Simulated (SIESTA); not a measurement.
A self-consistent single point of SiO2 (P4_2/mnm, 6 atoms in the cell) with SIESTA.

Method of the run: LDA PW92, numerical atomic orbitals DZP, PseudoDojo LDA standard norm-conserving potentials (rewritten from UPF to PSML) in SIESTA.

```xyz
6
Lattice="4.1621 0.0000 0.0000 0.0000 4.1621 0.0000 0.0000 0.0000 2.6482" Properties=species:S:1:pos:R:3 pbc="T T T"
Si     2.0810     2.0810     1.3241
Si     0.0000     0.0000     0.0000
O      2.8850     2.8850     0.0000
O      1.2771     1.2771     0.0000
O      3.3581     0.8039     1.3241
O      0.8039     3.3581     1.3241
```

Reference input (self-consistent single point, DFT, GGA PBE, numerical atomic orbitals DZP, PseudoDojo PBE standard norm-conserving potentials (rewritten from UPF to PSML)): XC.functional = GGA; XC.authors = PBE; potentials = PseudoDojo PBE standard; PAO.BasisSize = DZP; PAO.EnergyShift = 0.01 Ry; MeshCutoff = 350 Ry; kgrid.MonkhorstPack = 4 4 6; OccupationFunction = FD; ElectronicTemperature = 10 K; MaxSCFIterations = 150; SCF.Mixer.Method = Pulay; SCF.Mixer.Weight = 0.25. This run's input differs from it in these lines:

```diff
@@ -1,2 +1,2 @@
-# files in the folder: Si.psml O.psml (PseudoDojo PBE standard)
+# files in the folder: Si.psml O.psml (PseudoDojo LDA standard)
 SystemName  SiO2
@@ -26,4 +26,4 @@
 
-XC.functional                GGA
-XC.authors                   PBE
+XC.functional                LDA
+XC.authors                   PW92
 PAO.BasisSize                DZP
```

Log, with long lists cut:

```
        iscf     Eharris(eV)        E_KS(eV)     FreeEng(eV)     dDmax    Ef(eV) dHmax(eV)
   scf:    1    -2010.242501    -2032.551874    -2032.551874  1.732328 -7.616558  4.554383
   scf:    2    -2036.526166    -2034.816711    -2034.816711  0.078068 -7.112155  1.798692
   scf:    3    -2035.467837    -2035.276008    -2035.276008  0.066442 -1.227637  0.140264
   scf:    4    -2035.284152    -2035.280538    -2035.280538  0.022155 -1.251772  0.046997
   scf:    5    -2035.280226    -2035.280659    -2035.280659  0.004806 -1.236771  0.033845
   scf:    6    -2035.281011    -2035.280879    -2035.280879  0.001719 -1.237758  0.005381
   scf:    7    -2035.280889    -2035.280886    -2035.280886  0.000252 -1.237437  0.001192
   scf:    8    -2035.280886    -2035.280886    -2035.280886  0.000056 -1.237482  0.000362
   scf:    9    -2035.280886    -2035.280886    -2035.280886  0.000021 -1.237478  0.000002
   scf:   10    -2035.280886    -2035.280886    -2035.280886  0.000000 -1.237478  0.000001
SCF Convergence by DM+H criterion
max |DM_out - DM_in|         :     0.0000001409
max |H_out - H_in|      (eV) :     0.0000010068
SCF cycle converged after 10 iterations

Using DM_out to compute the final energy and forces

siesta: E_KS(eV) =            -2035.2809

siesta: E_KS - E_eggbox =     -2035.2809

siesta: Atomic forces (eV/Ang):
     1    0.000000    0.000000   -0.000000
     2    0.000000    0.000000    0.000000
     3    0.182758    0.182758   -0.000000
     4   -0.182758   -0.182758    0.000000
     5   -0.182758    0.182758   -0.000000
     6    0.182758   -0.182758   -0.000000
   Tot   -0.000000   -0.000000   -0.000000
   Max    0.182758
   Res    0.121839    sqrt( Sum f_i^2 / 3N )
   Max    0.182758    constrained

   [... lines left out ...]
siesta: FreeEng =     -2035.280886
   [... lines left out ...]
siesta:    -0.010674   -0.000000    0.000000
siesta:    -0.000000   -0.010674    0.000000
siesta:     0.000000    0.000000   -0.050031

siesta: Cell volume =         45.874610 Ang**3

siesta: Pressure (static):
siesta:                Solid            Molecule  Units
siesta:           0.00025914          0.00028651  Ry/Bohr**3
siesta:           0.02379285          0.02630610  eV/Ang**3
siesta:          38.12034700         42.14701779  kBar
```

The run converged in 10 iterations. Against the reference run the pressure goes from 20.03 to 3.81 GPa, the largest force goes from 0.435 to 0.258 eV/Å and the gap on the mesh goes from 5.876 to 5.896 eV.

The starting cell comes from a database of computed structures (which also holds hypothetical and non-ambient phases and stackings), without a prior relaxation at this level. Its lattice was rescaled by a random factor within 2.5 % of one. Values carry the incompleteness of an atom-centred basis. With a pressure of about 4 GPa the cell is away from its equilibrium volume at this level.

Cost on one core of a shared machine: roughly 40 s.
